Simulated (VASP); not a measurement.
SnO2: stress against strain

SnO2 (rutile, P4_2/mnm, 12.142 Å³/atom and stress up to 0.21 GPa in the relaxed cell, c along z) under a strain ε along c (axis z), the other axes held. r2SCAN in VASP (plane waves, PAW), 600 eV, 8×8×10 Γ-centred mesh, Gaussian smearing 0.05 eV; ions are relaxed, or left where forces stay under 0.02 eV/Å, within the symmetry of each cell. Stress is positive for a compressed cell.

Here s stands for strain and y for stress zz.

| strain (%) | stress zz (GPa) |
|---|---|
| -3.00 | ? |
| -2.50 | 11.58 |
| -0.50 | 2.00 |
| 0.00 | -0.21 |
| 0.50 | -2.34 |
| 2.50 | -10.24 |

Taking a straight line for y over the 5 complete rows: Means: s 0, y 0.158. About the means, the sum of products is -56.720 and the sum of squares of s is 13.000; the slope is their ratio. Least squares gives y = 0.158 - 4.3631·s. Residuals (row less fit): 0.514, -0.340, -0.368, -0.316, 0.510; standard error 0.540 (degrees of freedom: 3). The slope gives the elastic constant C33 = 436 ± 15 GPa (± standard error of the fit, which holds the terms cut off).

### Question
Estimate the missing y (s = -3.00); what did the run itself give?

### Answer
y = 0.158 - 4.3631 × (-3.0) = 13.247 GPa. The calculation gives 14.16 GPa, 0.913 GPa above the prediction (3.7 % of the range of y in the table). The row lies outside the fitted rows, so this is an extrapolation. From the scatter of the fitted rows alone, a prediction at this place has a standard error of 0.743 GPa, so the miss is 1.2 times that.

A polynomial of degree 2 through the 6 other runs of the series gives 14.15 there, so most of the miss is curvature that the fit leaves out. Rows are the converged runs of the series near zero and its far end, less any whose ions stayed unrelaxed beside relaxed ones; series whose fitted rows scatter by over a few per cent of the range, as at a crossing or softening among them, aren't shown in this form. Most that stay on the fit to the last digits aren't either.
